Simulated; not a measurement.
## Amorphous Si30N40Co

The cell was made by melting and quenching with the CHGNet potential and then relaxed with DFT. N atoms were pushed apart under 1.9 Å during the dynamics, to hinder bonds among them. The hot cell started wider than the set density and was brought back towards it in steps. It is the lowest in DFT energy of 2 quenches. It is a model cell: composition and starting density were chosen by hand, and all elements were melted together. No dispersion term was used. Cycles of charging and discharging annealed it further.

Methods: PBE, scalar-relativistic without spin-orbit coupling; r2SCAN, scalar-relativistic without spin-orbit coupling; HSE06, scalar-relativistic without spin-orbit coupling. Geometry, pressure, stress and energy are those of the PBE run. Its sampling: a 2×2×2 Γ-centred mesh; Fermi-Dirac width 0.01 eV; collinear spin, started from moments on atoms; no Hubbard U, moments started parallel, and no other order was tried (at the end a net moment of 1.0 μB, with unpaired spins of both signs, a broken-symmetry state; no other order was tried). Other functionals are single points at the zone centre (r2SCAN at 500 eV; exact exchange cut at the cell's faces), free to take moments where seeds were set. In the spin-polarised cell the level spacing at the Fermi energy can part levels of unlike spin. At PBE the levels at both edges of the gap are localised (band-tail or defect states), and the nearest spread-out levels lie 2.2 eV apart at the zone centre. So small a spacing is near the bands' dispersion over the mesh, so it is a value of this cell and mesh.

```json
{
  "number_of_atoms_in_the_cell": "71",
  "Density (held, not predicted)": "3.04 g/cm³",
  "volume_per_atom": "11.26 Å³",
  "Pressure on a 2×2×2 Γ-centred mesh": "1.27 GPa",
  "Largest force and stress component on that mesh (the relaxation ran on the zone centre alone)": "0.17 eV/Å and 5.6 GPa",
  "Energy relative to beta Si3N4 + hcp Co, ferromagnetic (lowest mix at this level among the phases computed, not always the ambient ones)": "0.385 eV/atom",
  "Level spacing at the Fermi energy on a 2×2×2 Γ-centred mesh (PBE)": "0.28 eV",
  "Level spacing at the Fermi energy at the zone centre (PBE)": "0.53 eV",
  "Level spacing at the Fermi energy at the zone centre (r2SCAN)": "0.83 eV",
  "Level spacing at the Fermi energy at the zone centre (HSE06)": "1.38 eV",
  "net_moment": "1.00 μB (unpaired spins of both signs, a broken-symmetry state)"
}
```

Neighbours within Si-Si 2.60 Å, Si-N 2.14 Å, Si-Co 2.61 Å, N-N 1.70 Å, N-Co 2.36 Å, Co-Co 2.77 Å count as bonded. Two cations that share two anions don't count as bonded, nor two that share one unless they lie closer than Si-Si 2.38 Å, Si-Co 2.54 Å, Co-Co 2.70 Å.

| Property | Value |
|---|---|
| Mean coordination of Si by anions | 4.00 (1 with 3, 28 with 4, 1 with 5); 1 close contacts or bonds to cations besides |
| Mean coordination of N | 3.08 (37 with 3, 3 with 4) |
| Mean coordination of Co by anions | 3.00 (1 with 3); 1 close contacts or bonds to cations besides |
| Mean Si-N bond | 1.767 Å (spread 0.067 Å, 120 counted) |
| Mean N-Co bond | 2.020 Å (spread 0.049 Å, 3 counted) |

Its density started from a set value of 3.04 g/cm³. The simulated quench (nominally 300 K/ps over its main leg) is rapid and tends to freeze in more defects than a deposited or slowly cooled glass has. Values belong to this one cell and scatter from quench to quench. The volume was held where the preparation left it, at a PBE pressure of 1.3 GPa. Stress components on the final sampling reach 5.6 GPa. On a 2×2×2 Γ-centred mesh force components of up to 0.17 eV/Å stay, since the relaxation ran on the zone centre alone. Cycles of charging lowered its energy after that relaxation.
